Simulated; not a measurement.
How far PBE and r2SCAN part for ZnSe, strain tensor (xx, yy, zz, yz, xz, xy) = (−0.68, +1.19, +0.02, −0.26, +0.13, +0.82) %

Consider ZnSe in the zinc blende structure (space group F-43m, No. 216; a = 5.733 Å). Axes: x, y, z lie along the cube axes.

(Cell as relaxed with PBE.)

Levels (PAW, earlier PAW set): PBE (420 eV, spin-orbit coupling left out); r2SCAN (500 eV, spin-orbit coupling left out).

Each level relaxes its own structure.

| base | PBE | r2SCAN |
|---|---|---|
| volume per atom | 23.55 Å³ | 22.74 Å³ |
| lattice parameter a | 5.733 Å | 5.666 Å |
| band gap | 1.15 eV | 1.86 eV |

It is then changed as follows: strain tensor (xx, yy, zz, yz, xz, xy) = (−0.68, +1.19, +0.02, −0.26, +0.13, +0.82) %, atoms relaxed at fixed cell.

```tsv
quantity	PBE	r2SCAN
valence-band top at Γ (three highest levels, from the VBM)	0.00, -0.05, -0.11 eV	?
valley order (the lowest conduction-band minima on the path, energy above the VBM, named in the base's zone)	Γ 1.07 eV; L along [1-1-1] 2.33 eV; L along [1-11] 2.38 eV; L along [111] 2.46 eV	?
stress (xx, yy, zz, yz, xz, xy; compression positive)	(0.00, -0.65, -0.24, 0.18, -0.09, -0.60) GPa	?
```

**Question.** Predict the r2SCAN column.

**Answer.** 
- valence-band top at Γ (three highest levels, from the VBM), r2SCAN: 0.00, -0.06, -0.12 eV
- valley order (the lowest conduction-band minima on the path, energy above the VBM, named in the base's zone), r2SCAN: Γ 1.78 eV; L along [1-1-1] 2.88 eV; L along [1-11] 2.94 eV; L along [111] 3.03 eV
- stress (xx, yy, zz, yz, xz, xy; compression positive), r2SCAN: (-0.02, -0.72, -0.27, 0.21, -0.10, -0.67) GPa

Both order the valleys alike. Neither level is exact; r2SCAN is the comparison here, not a measurement.

Whether these cells are dynamically stable was not tested.
